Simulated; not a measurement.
**A computed series for CsPbCl3: response to strain**

Base system: CsPbCl3 in the cubic perovskite structure (space group Pm-3m, No. 221; a = 5.521 Å). Axes: x, y, z lie along the cube axes.

Strains are applied to the cell and any free atomic positions relax; under biaxial strain the out-of-plane vector relaxes too.

Method: LDA (PAW; 420 eV plane waves; no SOC).

```tsv
biaxial strain, plane normal [001], relaxed out of plane (%)	out-of-plane strain (%)
0	0.00
0.6	?
1.2	-0.29
1.8	-0.44
2.4	-0.57
3	-0.71
```

Q: Fit ε⊥ = −νε + γε² (strains in %) to the rows shown and predict the withheld row.

A: Least squares on the printed values gives ν = 0.25 (the biaxial Poisson response) and γ = 0.004 (largest residual 0.01 %); this predicts -0.15 %, and the run gives -0.15 %, in agreement.

No phonon test of stability was made. Many cubic perovskites are stable only at high temperature; tilts and polar distortions were not tested. This is not the structure that CsPbCl3 has at room temperature and ambient pressure.
